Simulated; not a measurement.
A structure of (Al,Mg,Ti)N alloy cell Al14MgTiN16 (wurtzite start) off equilibrium:

```yaml
crystal:
  lattice:
    - [1.57633, -8.19024, -5.03940]
    - [-1.57443, 8.19053, -5.03928]
    - [7.87900, 2.73057, 5.03778]
  atoms:
    - { symbol: Al, position: [0.58521, 0.24973, 0.33309] }
    - { symbol: Ti, position: [0.33384, 0.37588, 0.20768] }
    - { symbol: Al, position: [0.83364, 0.87085, 0.20723] }
    - { symbol: Al, position: [0.33338, 0.87408, 0.70903] }
    - { symbol: Al, position: [0.59157, 0.50285, 0.58981] }
    - { symbol: Al, position: [0.08701, 0.99739, 0.58533] }
    - { symbol: Al, position: [0.33522, 0.63230, 0.46010] }
    - { symbol: Mg, position: [0.82934, 0.12411, 0.45715] }
    - { symbol: Al, position: [0.08350, 0.75043, 0.33362] }
    - { symbol: Al, position: [0.57899, 0.00168, 0.08170] }
    - { symbol: Al, position: [0.33282, 0.12317, 0.95489] }
    - { symbol: Al, position: [0.58197, 0.74806, 0.83134] }
    - { symbol: Al, position: [0.07941, 0.24819, 0.83093] }
    - { symbol: Al, position: [0.83777, 0.37763, 0.71164] }
    - { symbol: Al, position: [0.07857, 0.50041, 0.08217] }
    - { symbol: Al, position: [0.83260, 0.62458, 0.95828] }
    - { symbol: Al, position: [0.16688, 0.99471, 0.16425] }
    - { symbol: Al, position: [0.90843, 0.12161, 0.03621] }
    - { symbol: Mg, position: [0.41964, 0.62980, 0.04109] }
    - { symbol: Al, position: [0.91867, 0.62564, 0.54243] }
    - { symbol: Ti, position: [0.17073, 0.25218, 0.41944] }
    - { symbol: Al, position: [0.67071, 0.75223, 0.42080] }
    - { symbol: Al, position: [0.91129, 0.37409, 0.28712] }
    - { symbol: Al, position: [0.41493, 0.87416, 0.28998] }
    - { symbol: Al, position: [0.67377, 0.50447, 0.17010] }
    - { symbol: Al, position: [0.16629, 0.75261, 0.91713] }
    - { symbol: Al, position: [0.91703, 0.87627, 0.79233] }
    - { symbol: Al, position: [0.16798, 0.50215, 0.66992] }
    - { symbol: Al, position: [0.66358, 0.99771, 0.66504] }
    - { symbol: Al, position: [0.42006, 0.12224, 0.54247] }
    - { symbol: Al, position: [0.66475, 0.24936, 0.91439] }
    - { symbol: Al, position: [0.41805, 0.37656, 0.79394] }
    - { symbol: N, position: [0.39302, 0.06269, 0.33445] }
    - { symbol: N, position: [0.13734, 0.17775, 0.20265] }
    - { symbol: N, position: [0.65832, 0.68727, 0.22208] }
    - { symbol: N, position: [0.14333, 0.68690, 0.70868] }
    - { symbol: N, position: [0.40028, 0.30960, 0.58643] }
    - { symbol: N, position: [0.89653, 0.81095, 0.58704] }
    - { symbol: N, position: [0.14071, 0.43660, 0.45582] }
    - { symbol: N, position: [0.62583, 0.91734, 0.45802] }
    - { symbol: N, position: [0.89708, 0.56233, 0.33563] }
    - { symbol: N, position: [0.38859, 0.82317, 0.08495] }
    - { symbol: N, position: [0.14291, 0.93829, 0.95757] }
    - { symbol: N, position: [0.39277, 0.55456, 0.81734] }
    - { symbol: N, position: [0.89004, 0.05723, 0.83210] }
    - { symbol: N, position: [0.64512, 0.18595, 0.70862] }
    - { symbol: N, position: [0.89063, 0.30848, 0.08053] }
    - { symbol: N, position: [0.64380, 0.43506, 0.95926] }
    - { symbol: N, position: [0.47728, 0.30970, 0.16399] }
    - { symbol: N, position: [0.21190, 0.42125, 0.04332] }
    - { symbol: N, position: [0.72414, 0.93268, 0.04191] }
    - { symbol: N, position: [0.22935, 0.93435, 0.54185] }
    - { symbol: N, position: [0.47646, 0.55874, 0.42298] }
    - { symbol: N, position: [0.99117, 0.05753, 0.41542] }
    - { symbol: N, position: [0.22265, 0.68257, 0.29018] }
    - { symbol: N, position: [0.71952, 0.19054, 0.27932] }
    - { symbol: N, position: [0.97801, 0.80857, 0.16530] }
    - { symbol: N, position: [0.47470, 0.06092, 0.91190] }
    - { symbol: N, position: [0.22633, 0.18474, 0.79120] }
    - { symbol: N, position: [0.47536, 0.80999, 0.66790] }
    - { symbol: N, position: [0.98655, 0.32275, 0.68090] }
    - { symbol: N, position: [0.72760, 0.43568, 0.54153] }
    - { symbol: N, position: [0.97555, 0.56223, 0.91757] }
    - { symbol: N, position: [0.72954, 0.68648, 0.79293] }
```

All values below come from PBE (plane waves to 420 eV, PAW). Spin–orbit coupling is left out; the runs are not spin-polarised. Its k-point mesh 3×3×3, Fermi–Dirac width 0.01 eV.

**Question.** What forces act on the atoms (eV/Å, in the order given), and what is the pressure?

**Answer.** 
```csv
atom,Fx,Fy,Fz
Al1,0.139,0.003,0.020
Ti2,0.093,-0.059,-0.469
Al3,-0.130,0.022,0.005
Al4,-0.082,0.049,-0.126
Al5,-0.057,-0.028,-0.079
Al6,0.147,0.020,-0.107
Al7,-0.013,-0.013,-0.171
Mg8,0.049,0.107,-0.081
Al9,0.028,-0.059,-0.130
Al10,0.036,-0.010,-0.076
Al11,-0.105,0.008,-0.068
Al12,0.012,-0.003,-0.069
Al13,-0.097,-0.160,-0.018
Al14,-0.144,0.027,-0.070
Al15,0.037,0.076,0.002
Al16,0.018,-0.017,-0.134
Al17,0.038,-0.249,0.022
Al18,-0.185,0.094,-0.089
Mg19,-0.035,0.018,-0.222
Al20,-0.021,0.021,-0.053
Ti21,0.159,-0.044,-0.220
Al22,-0.100,-0.010,-0.182
Al23,-0.057,0.034,-0.102
Al24,0.014,0.086,-0.012
Al25,-0.097,-0.016,-0.118
Al26,-0.004,-0.006,-0.060
Al27,0.053,-0.012,-0.121
Al28,0.114,0.056,-0.005
Al29,0.075,-0.016,-0.093
Al30,-0.063,-0.002,-0.043
Al31,0.077,-0.016,-0.133
Al32,0.087,0.038,0.024
N33,0.040,-0.110,0.098
N34,0.128,0.075,-0.048
N35,-0.019,0.131,0.071
N36,0.058,-0.064,0.119
N37,-0.057,0.081,0.138
N38,-0.087,0.077,0.119
N39,-0.014,-0.043,0.187
N40,-0.081,-0.081,-0.256
N41,-0.044,-0.022,0.166
N42,0.042,-0.180,0.114
N43,-0.012,-0.019,0.144
N44,0.073,0.103,0.181
N45,-0.113,0.037,0.051
N46,0.014,-0.050,0.072
N47,0.013,0.059,0.109
N48,0.028,0.037,0.079
N49,-0.013,0.116,0.155
N50,0.125,-0.032,-0.070
N51,0.054,0.010,0.123
N52,0.025,-0.012,0.158
N53,-0.180,-0.102,0.289
N54,-0.024,0.119,0.009
N55,-0.087,0.032,0.020
N56,0.079,-0.106,0.175
N57,-0.059,0.078,0.104
N58,0.041,-0.103,0.170
N59,-0.039,0.063,0.069
N60,0.129,0.073,0.095
N61,-0.056,-0.060,0.075
N62,0.021,-0.071,0.100
N63,-0.005,-0.010,0.057
N64,0.037,0.036,0.103
```

Pressure: 0.74 GPa.
